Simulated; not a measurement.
H on the 1x1 (111) surface of fcc Al, one in a 1x1 cell, energies for each (7.1 Å²). Energies are against ½ H2(g), without zero-point or thermal terms; each row is named by its start.

All values below come from PBE (plane waves to 420 eV, PAW).

Set-up: 5 atoms, 7.0 Å thick at the start under the adsorbate (thin: gaps and levels are the slab's own); mesh 12x12x1; 0.1 eV smearing; dipole correction on; 2 atoms held, the rest relaxed; each run with such symmetry as its start has; no spin, no spin-orbit, no U, no dispersion correction.

A negative adsorption energy means that the adsorbate is more stable on the surface than in its reference. Heights count from the host atoms within 0.3 Å of the top one.

```csv
starting site,E_ads (eV),height (Å),nearest host atom (Å),bonded to,Δ work function (eV),lateral drift (Å)
top Al,0.39,1.61,Al 1.61,Al,1.88,0.0
hollow Al-Al-Al over Al at depth 2.3 Å,0.36,1.04,Al 1.95,3 Al,0.12,0.0
hollow Al-Al-Al over Al at depth 4.6 Å,0.33,1.02,Al 1.94,3 Al,-0.15,0.0
bridge Al-Al (span 2.9 Å),0.33,1.02,Al 1.94,3 Al,-0.15,0.8
```
